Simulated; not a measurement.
# CdTe: response to strain

The reference is CdTe in the zinc blende structure (space group F-43m, No. 216; a = 6.558 Å). Axes: x, y, z lie along the cube axes.

Strains are applied to the cell and any free atomic positions relax.

Calculations: r2SCAN, spin-orbit coupling left out.

Candidates:
(a) uniaxial strain ε_zz = +3.00 %
(b) uniaxial strain ε_zz = +1.00 %
(c) uniaxial strain ε_zz = +2.50 %

Notes on the quantities. energy relative to the base: free energy F.

Q: Order them by energy relative to the base, lowest first.

A: (b) uniaxial strain ε_zz = +1.00 % (+0.6 meV/atom), (c) uniaxial strain ε_zz = +2.50 % (+3.5 meV/atom), (a) uniaxial strain ε_zz = +3.00 % (+5.0 meV/atom)

No phonon test of stability was made.
